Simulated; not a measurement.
# TiAl3: response to strain

The reference is TiAl$_{3}$ (space group I4/mmm, No. 139; relaxed with 0.1 eV smearing).

```yaml
crystal:
  lattice:
    - [-1.92415, 1.92415, 4.30642]
    - [1.92415, -1.92415, 4.30642]
    - [1.92415, 1.92415, -4.30642]
  atoms:
    - { symbol: Al, position: [0.50000, 0.50000, 0.00000] }
    - { symbol: Al, position: [0.75000, 0.25000, 0.50000] }
    - { symbol: Al, position: [0.25000, 0.75000, 0.50000] }
    - { symbol: Ti, position: [0.00000, 0.00000, 0.00000] }
```

Cartesian axes are those of the cell as printed.

Strains are applied to the cell and any free atomic positions relax; under biaxial strain the out-of-plane vector relaxes too.

Computed with Kohn–Sham DFT with the PBE functional, run with PAW and 420 eV plane waves, no spin-orbit coupling.

Candidates:
(a) isotropic strain +4.74 %
(b) isotropic strain +5.74 %
(c) biaxial strain +1.59 %, plane normal [001], relaxed out of plane
(d) isotropic strain +3.50 %

Notes on the quantities. energy relative to the base: free energy F.

Order them by energy relative to the base, highest first.

(b) isotropic strain +5.74 % (+131 meV/atom), (a) isotropic strain +4.74 % (+92 meV/atom), (d) isotropic strain +3.50 % (+52 meV/atom), (c) biaxial strain +1.59 %, plane normal [001], relaxed out of plane (+6.1 meV/atom)

No phonon test of stability was made. The final runs are not spin-polarised.
